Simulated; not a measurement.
System: antifluorite Na2O. Method: r²SCANh (PAW).

The run printed, among other lines:

```
WARN output.stress: scf.exx.energy_threshold = 1e-6 eV is looser than the 3e-8 eV advised for a stress under a hybrid functional (1e-8 eV for each atom of the …
Crystal: 3 atoms, lattice volume = 41.126 Å³
Basis set: ecut = 520 eV, 1067 PW (Γ), exchange–correlation on 90×90×90 points (27 copies of the dense FFT grid, shifted against one another)
Bands: 16, of which v1, the nominal top of the filled ones, is band 12 counted from 1 (11 counted from 0)
Symmetry: 48 space group operations
Space group: Fm-3m (ITA 225), of the structure as read, at distance tolerance 3.5e-5 Å
k-points: 29 of 512
Functional: x = r2scan, c = r2scan; τ floored in thin density (d = 2e-4 eV/Å³), warm-up for x = 0.9 r2scan + 0.1 exact, c = r2scan; τ floored in thin density (d = 2e-4 eV/Å³)
SCF iter   1: F=—  HF=-3547.248678 eV  |F-HF|=—  |Δ(HF+E_count)|=         —  Δρ=9.28e-3  dr2=2.38e-2  dr2_τ=3.81e-2
SCF iter   2: F=—  HF=-3547.279950 eV  |F-HF|=—  |Δ(HF+E_count)|=   3.13e-2  Δρ=4.62e-3  dr2=3.66e-3  dr2_τ=1.20e-3
  ...
Crystal: 3 atoms, lattice volume = 41.126 Å³
Initial density: handed on by an earlier stage of this run
Functional: x = 0.9 r2scan + 0.1 exact, c = r2scan; τ floored in thin density (d = 2e-4 eV/Å³)
Crystal: 3 atoms, lattice volume = 41.126 Å³
SCF iter   2: F=—  HF=-3546.858460 eV  |F-HF|=—  |Δ(HF+E_count)|=   4.80e-9  Δρ=1.83e-6  dr2=1.30e-9  dr2_τ=1.11e-10
SCF iter   3: F=-3546.858460 eV  HF=-3546.858460 eV  |F-HF|=1.09e-11  |Δ(HF+E_count)|=  8.14e-11  Δρ=2.56e-7  dr2=5.47e-11  dr2_τ=3.94e-12
SCF 3 converged in 3 iterations: F = -3546.858460 eV  dr2 = 5.47e-11
Free energy (F): -3546.858460 eV
Internal energy: -3546.858460 eV  (E = F + TS)
E sigma→0 (E₀):  -3546.858460 eV
Fermi energy:    4.527586 eV
--- Forces (eV/Å), atoms counted from 1 ---
  atom   1  Na    -0.00000000    -0.00000000     0.00000000
  atom   2  Na     0.00000000     0.00000000    -0.00000000
  atom   3  O     -0.00000000     0.00000000     0.00000000
--- Stress (GPa, compression-positive) ---
        0.001738      -0.000000      -0.000000
        0.000000       0.001738       0.000000
       -0.000000      -0.000000       0.001738
  P = ⅓ Tr σ = 0.0017 GPa (0.017 kbar)
```

Question: Write an input file that could have produced this run (the log leaves some choices open).

Answer: Several could match; the one computed here: 
Input:
```yaml
crystal:
  lattice:
    - [0.0, 2.7396512074, 2.7396512074]
    - [2.7396512074, 0.0, 2.7396512074]
    - [2.7396512074, 2.7396512074, 0.0]
  atoms:
    - { symbol: Na, position: [0.25, 0.25, 0.25] }
    - { symbol: Na, position: [0.75, 0.75, 0.75] }
    - { symbol: O, position: [0.0, 0.0, 0.0] }
basis:
  ecutwfc: 520
  ecutrho_ratio: 4
  xc_grid: 3
kpoints:
  mp_grid: { grid: [8, 8, 8] }
hamiltonian:
  xc: r2scanh
  dispersion: none
  pseudopotentials: { kind: paw }
scf:
  occupations: { method: fermi_dirac, width: 0.01 }
  convergence: { dr2_threshold: 0.0000000003 }
output:
  forces: true
  stress: true
  eigenvalues: true
```

The PAW data were made under PBE.

Computing time: roughly 50 core-seconds.
